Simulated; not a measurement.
Starting structure for Cl on the 1x1 (0001) surface of hcp Ti, one in a 2x1 cell, started at the site 'hollow Ti-Ti-Ti over Ti at depth 2.2 Å'.

```xyz
9
Lattice="5.8773 0.0000 0.0000 -1.4693 2.5449 0.0000 0.0000 0.0000 26.0000" Properties=species:S:1:pos:R:3 pbc="T T T"
Ti     1.4693     0.8483     9.6168
Ti     4.4080     0.8483     9.6168
Ti     0.0000     1.6966    11.7793
Ti     2.9386     1.6966    11.7793
Ti     1.4693     0.8483    14.2207
Ti     4.4080     0.8483    14.2207
Ti     0.0000     1.6966    16.3832
Ti     2.9386     1.6966    16.3832
Cl     1.4693     0.8483    18.4632
```

These are PBE (plane waves to 420 eV, PAW) values and carry that method's errors.

Slab: 9 atoms, 6.8 Å thick at the start under the adsorbate (thin: gaps and levels are the slab's own); k 6x12x1, smearing 0.1 eV, dipole-corrected; 4 atoms held, the rest relaxed; symmetry of the start imposed; no spin, no spin-orbit, no U, no dispersion correction. Held atoms (counted from 1): 1, 2, 3, 4.

Problem. Which atoms move most when this structure relaxes, how far, and what energy is gained?

Solution. the energy falls by 0.35 eV. At the end it is bonded to 3 Ti. In PBE this state lies 0.09 eV over the lowest of the starts that converged ('hollow Ti-Ti-Ti'). Moves over a fifth of the largest (Å, atoms counted from 1):

```tsv
atom	Δx	Δy	Δz
Cl9	0.14	0.08	-0.23
Ti7	-0.09	-0.05	0.18
Ti5	-0.04	-0.02	0.06
Ti6	0.02	0.01	-0.07
Ti8	0.04	0.02	-0.05
```

Path of the relaxation:

```json
[
 {"step": "1", "E − E_final (eV)": "0.349", "largest force component (eV/Å)": "1.615"},
 {"step": "2", "E − E_final (eV)": "0.039", "largest force component (eV/Å)": "0.209"},
 {"step": "3", "E − E_final (eV)": "0.004", "largest force component (eV/Å)": "0.090"},
 {"step": "4", "E − E_final (eV)": "0.001", "largest force component (eV/Å)": "0.066"},
 {"step": "5", "E − E_final (eV)": "0.000", "largest force component (eV/Å)": "0.008"}
]
```
